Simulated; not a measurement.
**KNiF3 in the cubic perovskite structure (space group Pm-3m, No. 221; ferromagnetic)**

```
CELL_PARAMETERS angstrom
      4.00128     0.00000     0.00000
      0.00000     4.00128     0.00000
      0.00000     0.00000     4.00128
ATOMIC_POSITIONS crystal
  K  0.00000 0.00000 0.00000
  Ni 0.50000 0.50000 0.50000
  F  0.00000 0.50000 0.50000
  F  0.50000 0.00000 0.50000
  F  0.50000 0.50000 0.00000
```

Method: PBEsol/PAW, no spin-orbit coupling. k-mesh 8×8×8 (Γ-centred); smearing 0.05 eV (Fermi–Dirac).

| Item | Result |
|---|---|
| Volume per atom | 12.81 Å³ |
| Density | 4.01 g/cm³ |
| Band gap | 0.44 eV, indirect, R → Γ |
| Hole mass (degenerate bands, along [100]) | 0.43, 2.7 mₑ |
| Magnetic state | ferromagnetic |
| Total energy | -1944.917 eV/atom (σ→0; compares only within this code and set-up) |

Masses are band curvatures over ±0.01 Å⁻¹ around the edge. No phonon test of stability was made. No Hubbard U is applied and the ferromagnetic order is that of the five-atom cell, not the ground state: real KNiF3 is a G-type antiferromagnet. That order needs a larger cell, was not tried and can change the gap. The two band edges lie in opposite spin channels, so the gap is a spin-flip gap. Many cubic perovskites are stable only at high temperature; tilts and polar distortions were not tested.
